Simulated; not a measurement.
Cost and accuracy: intrinsic stacking-fault energy of Cu 3C with intrinsic stacking, 8 layers, by k-point mesh

Single points on one relaxed geometry. Cost is the processor time of all runs that the value needs, as a ratio to the cheapest row; the runs were made on one class of machine, shared with other work, so the ratios are rough and given to one figure. Meshes are listed for each cell used.

These are PBE (plane waves to 420 eV, PAW) values and carry that method's errors. Scalar-relativistic, without spin–orbit coupling.

```
setting                           relative cost  intrinsic stacking-fault energy (mJ/m²)
--------------------------------  -------------  ---------------------------------------
9×9×5, 9×9×2, width 0.05 eV                   1                                     -109
9×9×5, 9×9×2, width 0.2 eV                    1                                      -57
9×9×5, 9×9×2, width 0.1 eV                    1                                      -98
12×12×7, 12×12×3, width 0.1 eV                2                                       56
12×12×7, 12×12×3, width 0.2 eV                2                                       51
12×12×7, 12×12×3, width 0.05 eV               2                                       60
15×15×9, 15×15×3, width 0.05 eV               3                                       46
15×15×9, 15×15×3, width 0.1 eV                3                                       44
15×15×9, 15×15×3, width 0.2 eV                3                                       41
21×21×12, 21×21×5, width 0.2 eV               7                                       42
21×21×12, 21×21×5, width 0.1 eV               7                                       42
21×21×12, 21×21×5, width 0.05 eV              8                                       39
27×27×16, 27×27×6, width 0.05 eV             10                                       44
27×27×16, 27×27×6, width 0.1 eV              10                                       43
27×27×16, 27×27×6, width 0.2 eV              20                                       43
33×33×20, 33×33×7, width 0.2 eV              20                                       43
33×33×20, 33×33×7, width 0.05 eV             20                                       45
33×33×20, 33×33×7, width 0.1 eV              30                                       44
```

The reference row is 33×33×20, 33×33×7, width 0.1 eV. Every row stays within 5 mJ/m² of the reference from 15×15×9, 15×15×3, width 0.05 eV on (miss +2 mJ/m²), at a relative cost of 3 against 30. With nothing dearer than 15×15×9, 15×15×3, width 0.2 eV allowed, 15×15×9, 15×15×3, width 0.1 eV comes closest, missing by 0 mJ/m².
